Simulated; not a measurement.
Data:

```
Cs2SnI6
1.0
    0.00000     6.93896     4.07667
    6.93896     0.00000     4.07667
    6.93896     6.93896     0.00000
Cs Sn I
2 1 6
Cartesian
  3.46948   3.46948   2.03834
 10.40843  10.40843   6.11501
  0.00000   0.00000   0.00000
  3.00319   6.93896   4.07667
 10.87472   6.93896   4.07667
  6.93896   3.00319   4.07667
  6.93896  10.87472   4.07667
  6.93896   6.93896   2.64738
  6.93896   6.93896   5.50597
```

No spin polarisation.

All numbers come from PBE (plane waves to 420 eV, PAW, no SOC), earlier PAW set. Γ-centred 5×5×5 mesh, Fermi–Dirac width 0.05 eV.

**Question.** Predict the gap character.

**Answer.** Indirect, M–Γ (80 % along) → M.

**Question.** Predict the space group.

**Answer.** I4/mmm (No. 139).

**Question.** Estimate the band gap.

**Answer.** 0.28 eV.

Spin-orbit coupling, missing from the scalar runs, can matter with I. Load acts through the strain it causes; cell and atoms are relaxed under it. Stability under load was not tested beyond the relaxation. Under uniaxial stress, 8 GPa compression along z atoms moved by over 0.3 Å (layers or molecules slid or turned), so the response is not a plain elastic one. The cell was made from Cs₂SnI₆ (space group Fm-3m, No. 225) by this change: uniaxial stress, 8 GPa compression along z. Under uniaxial stress, 8 GPa compression along z the cell changed shape so far that it is another structure. A zero or small gap of Cs2SnI6 can be the functional's error rather than a property of the material.

The program is a code for electronic structure.
